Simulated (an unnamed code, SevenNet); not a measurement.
**C axis length of YOF (R-3m, No. 166, 6 atoms in the cell; start mp-3637) at several levels of theory**

No measured value is used here.

| level (code) | value (Å) |
|---|---|
| SevenNet-0 | 19.147 |
| SevenNet-l3i5 | 19.175 |
| LDA (unnamed code) | 18.574 |
| PBE (unnamed code) | ? |
| PBEsol (unnamed code) | 18.818 |

Q: Some entries are withheld; supply them.

A: 
- PBE (unnamed code), value (Å): 19.110

SevenNet-0, SevenNet-l3i5, PBE: the relaxation could not lower the start's symmetry, so the cell can be a saddle point above a distorted one. The unnamed code's density-functional and Hartree–Fock values are scalar-relativistic unless marked +SOC, with PAW data made under PBE.

Machine-learned potentials (SevenNet-0, SevenNet-l3i5) are trained on DFT data: a solid inside that data is no test of them.

A start named mp-… is a Materials Project structure, which need not be a measured phase.
